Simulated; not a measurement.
The reference is HgSe in the zinc blende structure (space group F-43m, No. 216; a = 6.260 Å). Axes: x, y, z lie along the cube axes.

Computed with PBE (plane waves to 420 eV, PAW, no spin-orbit coupling), earlier PAW set.

Strains are applied to the cell and any free atomic positions relax; under stress the whole cell relaxes.

One change was made to it. Results:

The energy grows by 3.9 meV/atom; the volume per atom goes up by 0.20 Å³ (30.66 Å³ → 30.86 Å³); the band gap remains zero.

**Question.** What was done to the base?
A) strain tensor (xx, yy, zz, yz, xz, xy) = (−1.28, +0.55, +0.51, +1.33, +0.33, −0.98) %
B) uniaxial stress, 1 GPa tension along z
C) uniaxial strain ε_xx = −0.87 %
D) strain tensor (xx, yy, zz, yz, xz, xy) = (+0.46, +0.23, +0.04, −1.40, +0.06, −0.33) %

**Answer.** B, uniaxial stress, 1 GPa tension along z. For comparison, the energy relative to the base in the other runs: strain tensor (xx, yy, zz, yz, xz, xy) = (−1.28, +0.55, +0.51, +1.33, +0.33, −0.98) % gives +2.6 meV/atom; uniaxial strain ε_xx = −0.87 % gives +0.4 meV/atom; strain tensor (xx, yy, zz, yz, xz, xy) = (+0.46, +0.23, +0.04, −1.40, +0.06, −0.33) % gives +1.9 meV/atom.

Spin-orbit coupling, missing from the scalar runs, can matter with Hg. Stability under load was not tested beyond the relaxation. All final runs are without spin polarisation. Gaps under 0.05 eV, about the width of the smearing, are given as zero. A zero or small gap of HgSe can be the functional's error rather than a property of the material.

The program is an electronic-structure code.
